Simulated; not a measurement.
## WSe2: pressure series

Consider WSe2 (space group P6_3/mmc, No. 194; layered, stacked along the Cartesian z axis).

```xyz
6
Lattice="3.2305 0.0000 0.0000 -1.6152 2.7977 0.0000 0.0000 0.0000 12.4111" Properties=species:S:1:pos:R:3 pbc="T T T"
W      1.6152     0.9326     9.3083
W      0.0000     1.8651     3.1028
Se     1.6152     0.9326     4.7838
Se     0.0000     1.8651    10.9894
Se     0.0000     1.8651     7.6273
Se     1.6152     0.9326     1.4217
```

Cell and atoms are relaxed at each pressure.

Computed with PBEsol-D3(BJ), no SOC.

Notes on the quantities. enthalpy: H = E + PV relative to the base's energy.

```json
[
 {"case": "base", "shortest interatomic distance": "2.511 Å", "enthalpy": "–", "band gap": "0.67 eV", "density": "10.12 g/cm³"},
 {"case": "pressure −2 GPa", "shortest interatomic distance": "2.518 Å", "enthalpy": "-0.24 eV/atom", "band gap": "0.80 eV", "density": "9.78 g/cm³"},
 {"case": "pressure −1 GPa", "shortest interatomic distance": "2.514 Å", "enthalpy": "-0.12 eV/atom", "band gap": "0.73 eV", "density": "9.96 g/cm³"},
 {"case": "pressure 0.3 GPa", "shortest interatomic distance": "2.510 Å", "enthalpy": "+0.03 eV/atom", "band gap": "0.66 eV", "density": "10.16 g/cm³"},
 {"case": "pressure 0.7 GPa", "shortest interatomic distance": "2.509 Å", "enthalpy": "+0.08 eV/atom", "band gap": "0.64 eV", "density": "10.22 g/cm³"},
 {"case": "pressure 1.5 GPa", "shortest interatomic distance": "2.506 Å", "enthalpy": "+0.17 eV/atom", "band gap": "___", "density": "10.32 g/cm³"},
 {"case": "pressure 3 GPa", "shortest interatomic distance": "2.501 Å", "enthalpy": "+0.34 eV/atom", "band gap": "0.54 eV", "density": "10.50 g/cm³"},
 {"case": "pressure 5 GPa", "shortest interatomic distance": "2.496 Å", "enthalpy": "+0.57 eV/atom", "band gap": "___", "density": "10.71 g/cm³"},
 {"case": "pressure 7.5 GPa", "shortest interatomic distance": "2.489 Å", "enthalpy": "+0.84 eV/atom", "band gap": "0.39 eV", "density": "10.95 g/cm³"},
 {"case": "pressure 10 GPa", "shortest interatomic distance": "2.483 Å", "enthalpy": "+1.11 eV/atom", "band gap": "0.31 eV", "density": "11.16 g/cm³"}
]
```

Task: What belongs in the blanks?

Result: 
- pressure 1.5 GPa, band gap: 0.60 eV
- pressure 5 GPa, band gap: 0.47 eV

Spin-orbit coupling, missing from the scalar runs, can matter with W. Load acts through the strain it causes; cell and atoms are relaxed under it. Stability against distortions was not tested. Competing high-pressure phases were not computed.
